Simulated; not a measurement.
Consider PbI2 in the CdI2 type structure (space group P-3m1, No. 164; a = 4.5593 Å, c = 6.9727 Å).

Levels (PAW, earlier PAW set): PBE-D3(BJ) (420 eV, without spin-orbit coupling); r2SCAN (500 eV, no spin-orbit coupling); HSE06 (420 eV, no SOC); PBE+SOC (420 eV, noncollinear with spin-orbit coupling); HSE06+SOC (420 eV, noncollinear with spin-orbit coupling).

One geometry, relaxed with PBE-D3(BJ), under each level:

| level | band gap | lowest conduction level above the VBM at special points | electron mass | hole mass |
|---|---|---|---|---|
| PBE-D3(BJ) | 2.19 eV | A 2.19 eV; Γ 2.48 eV; M 2.77 eV; L 3.10 eV | 1.0 mₑ along k, 0.23 mₑ across (at A) | 0.59 mₑ along k, 0.74 mₑ across (at A) |
| r2SCAN | 2.58 eV | A 2.58 eV; Γ 2.83 eV; M 3.15 eV; L 3.46 eV | 1.2 mₑ along k, 0.25 mₑ across (at A) | 0.60 mₑ along k, 0.74 mₑ across (at A) |
| HSE06 | 2.89 eV | A 2.89 eV; Γ 3.16 eV; M 3.48 eV | – | – |
| PBE+SOC | 1.38 eV | A 1.38 eV; Γ 1.59 eV; M 2.23 eV; L 2.52 eV | 1.3 mₑ along k, 0.20 mₑ across (at A) | 0.65 mₑ along k, 0.40 mₑ across (at A) |
| HSE06+SOC | 1.99 eV | A 1.99 eV; Γ 2.20 eV; M 2.89 eV | – | – |

Single points use the geometry relaxed with PBE-D3(BJ). HSE06 gaps are upper bounds (no full band path). The spin-orbit shifts are approximate. With I and Pb present, leaving out spin-orbit coupling can change the band edges. Effective masses come from finite differences of ±0.01 Å⁻¹. Along k means along the line from Γ to the band edge. No phonon test of stability was made.
